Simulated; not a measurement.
Starting geometry of a relaxation of a model of amorphous Al₂₈O₄₃Ba, as a machine-learned potential (CHGNet) left it. It is a model cell: composition and starting density were chosen by hand, and all elements were melted together.

```xyz
72
Lattice="9.3013 0.0000 0.0000 0.0000 9.3013 0.0000 0.0000 0.0000 9.3013" Properties=species:S:1:pos:R:3 pbc="T T T"
Al     6.2216     3.2994     7.2550
Al     8.6882     3.6494     8.3776
Al     0.0727     8.4180     5.6715
Al     6.2079     9.0339     2.5399
Al     9.1792     4.0601     4.8559
Al     5.7961     6.3555     4.2938
Al     0.5228     6.3553     7.5624
Al     4.3608     7.8989     0.0765
Al     3.5556     8.4974     4.1617
Al     4.3435     3.7779     4.7984
Al     3.9098     6.2927     2.2470
Al     1.2656     1.9094     0.6816
Al     1.4712     7.9620     0.9466
Al     2.0182     5.9403     4.8229
Al     4.5385     1.4710     9.2969
Al     0.2528     1.7090     6.5859
Al     2.5697     8.3801     7.2823
Al     4.6968     0.9433     6.1833
Al     7.4620     5.9490     6.3902
Al     8.1087     3.3471     2.0259
Al     1.1431     4.9847     1.2185
Al     8.8590     9.1547     2.7358
Al     2.4155     1.9642     4.5329
Al     4.3078     5.6345     7.0658
Al     7.1589     1.7713     4.6224
Al     8.4763     6.4276     2.8636
Al     6.1099     4.8239     0.4164
Al     3.7144     3.4242     1.8056
O      3.8137     8.7030     5.9216
O      8.3350     0.6778     5.5780
O      7.9731     2.6639     7.0127
O      5.4415     0.0725     0.9226
O      5.1831     7.8502     3.4301
O      1.2515     0.2045     6.5434
O      0.6225     4.9861     8.7823
O      7.5919     5.0519     1.7638
O      0.0840     8.0176     3.9473
O      0.6568     0.2764     1.3399
O      3.6164     0.0793     8.4809
O      7.5220     6.1277     4.4177
O      7.2255     4.8744     8.1274
O      5.6827     0.8032     4.6819
O      3.2789     4.9894     5.7156
O      3.6042     2.2642     5.8055
O      7.4956     1.0187     2.8593
O      0.5667     6.6134     1.6546
O      5.9801     3.4266     5.4700
O      3.6693     6.9735     7.9554
O      9.0323     5.0056     6.3704
O      7.6316     7.9600     2.0936
O      7.7998     2.7305     0.4007
O      5.2715     3.2164     1.0200
O      5.7058     6.2750     6.0976
O      5.2148     6.3790     0.8461
O      8.0322     3.1880     3.8357
O      8.3559     7.4190     6.9338
O      2.4661     0.4574     3.7066
O      1.4988     7.0184     6.1447
O      0.6631     3.2942     1.7035
O      4.8840     5.1265     3.4383
O      0.9732     2.7098     5.2837
O      3.1439     7.7595     1.3724
O      2.9372     6.8946     3.7244
O      3.3269     3.0875     3.4743
O      1.1888     7.7629     8.5332
O      2.8899     4.9675     1.4813
O      0.7048     2.1914     8.3267
O      4.8904     4.3059     8.0240
O      0.7192     5.2167     3.8291
O      5.5387     1.6249     7.7093
O      3.0117     2.0914     0.8114
Ba     7.7143     0.1530     8.6846
```

Computed with PBE, scalar-relativistic without spin-orbit coupling (plane waves to 420 eV, PAW). Sampling: the zone centre alone; Fermi-Dirac width 0.02 eV; no spin polarisation. The cell may change its shape at fixed volume.

Neighbours within Al-Al 2.66 Å, Al-O 2.24 Å, Al-Ba 3.70 Å, O-O 1.58 Å, O-Ba 3.37 Å, Ba-Ba 4.73 Å count as bonded. Two cations that share two anions don't count as bonded, nor two that share one unless they lie closer than Al-Al 2.59 Å, Al-Ba 3.60 Å, Ba-Ba 4.60 Å.

What does the relaxation do?

The energy falls by 31 meV/atom in 23 steps, and the largest force component goes from 0.53 to 0.027 eV/Å. The calculation finished and met its thresholds. Stress components of up to 2.1 GPa stay. Mean coordination at one set of cut-offs (metal atoms count anions alone where O, N, F or Cl are present): Al 4.57 to 4.64, O 3.21 to 3.21, Ba 10.00 to 8.00.

Which 12 atoms move most, and how (Å, apart from the cell's own change and a common shift)?


| atom | dx | dy | dz |
|---|---|---|---|
| O36 | 0.85 | 0.27 | 0.37 |
| O51 | -0.25 | 0.74 | 0.17 |
| O45 | 0.45 | 0.57 | -0.13 |
| O41 | -0.07 | 0.61 | 0.11 |
| O47 | -0.15 | -0.52 | -0.17 |
| Al1 | -0.12 | -0.48 | -0.22 |
| O42 | 0.22 | -0.17 | -0.46 |
| Al26 | 0.30 | 0.27 | 0.30 |
| O52 | -0.25 | -0.35 | -0.22 |
| O70 | 0.00 | -0.41 | -0.19 |
| Al27 | -0.14 | -0.30 | -0.30 |
| O55 | -0.12 | 0.34 | 0.24 |
